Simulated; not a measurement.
F_O in an ordered model of crystalline InGaZnO4 (ordered Ga and Zn layers)

These are PBE, PAW (plane waves to 420 eV) values and carry that method's errors. A supercell of 189 sites (3×3×1 repeats of a cell of 21 atoms) was used; the energies come from a 2×2×1 Γ-centred sampling of its zone. Site at the start: the O(3) site. The +1 cell carries a point-charge image correction with potential alignment at far atoms. Dielectric constants: PBE linear response of the host. Host gap at this level: 1.11 eV. Finite-size and sampling errors can reach tenths of an eV here. The semilocal functional narrows the gap, so deep levels can fall outside it. Spin–orbit coupling is left out, which matters little for these band edges of O 2p and metal s states. Each state is the lowest found from its start.

Charges with a result: +1, 0, −1. Others weren't obtained, and one of them could lie lower, also by skipping a charge.

```csv
charge,moment (μB),point group,largest move off a lattice site (Å),image correction with alignment (eV)
+1,not spin-polarised,C3v,0.24,0.08
0*,quenched,C3v,0.25,–
−1*,not spin-polarised,–,0.25,–
```

* At this level the carrier isn't localised at the defect: at charge 0 electrons occupy the conduction band; at charge −1 electrons occupy the conduction band. Such a state is shallow or no state of the defect, and this cell gives it no level.

Point groups are those of the whole cell at tolerances of 0.03 and 0.1 Å ("near" where only the looser one holds); none is given for unsettled states.

Starting moments that weren't kept: charge 0 began with 1 μB and ended with 0.0.

Flagged in the runs: a doubtful potential alignment, a host whose relaxation on this sampling wasn't shown to rest, a strain field that reaches the edge of the cell.
